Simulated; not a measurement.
This concerns the energy of one form of P over another. The value is E(A) − E(B), in meV per atom.

A: P (simple cubic, Pm-3m), 1 atom in the cell; this is a structure built by hand that this text hasn't matched to a measured one, k-point mesh 14×14×14 on the run's own vectors.
```xyz
1
Lattice="2.4098 0.0000 0.0000 0.0000 2.4098 0.0000 0.0000 0.0000 2.4098" Properties=species:S:1:pos:R:3 pbc="T T T"
P      0.0000     0.0000     0.0000
```

B: P (black phosphorus, Cmce), 4 atoms in the cell, k-point mesh 10×8×10 on the run's own vectors.
```
P
1.0
    3.32250     0.00000     0.00000
    0.00000     0.00000    -4.16151
   -1.66125     5.09648     0.00000
P
4
Direct
  0.10645   0.92828   0.21291
  0.39355   0.42828   0.78709
  0.89355   0.07172   0.78709
  0.60645   0.57172   0.21291
```

Computed with an electronic-structure code (plane waves, PAW), its PAW set soft_1, cutoff 420 eV, 500 eV for r2SCAN. The structures are at rest with PBE+D3(BJ); other levels are single points on them. Neutral cells; Fermi-Dirac smearing of at most 0.05 eV in the solids, energies taken to zero width. The lattices are those relaxed with PBE+D3(BJ), so at other levels the solids can be strained, which adds to the spread. A dispersion term (D3(BJ), or D4 for r2SCAN) was computed beside these levels and is taken off wherever the name lacks it. Static lattices, no vibrational contributions.

Question: Give the value at the level r2SCAN+D4.

Answer: 74 meV/atom for A less B, so P (black phosphorus, Cmce) (B) lies lower.

Question: What do the other levels give, and how wide is the spread?

Answer: 
| Level | value (meV/atom) | less r2SCAN+D4 |
|---|---|---|
| PBE | 72 | -2 |
| PBE+D3(BJ) | -35 | -109 |

The levels span 109 meV/atom, from PBE+D3(BJ) (-35) to r2SCAN+D4 (74). They disagree on the sign.

The program is a first-principles code.
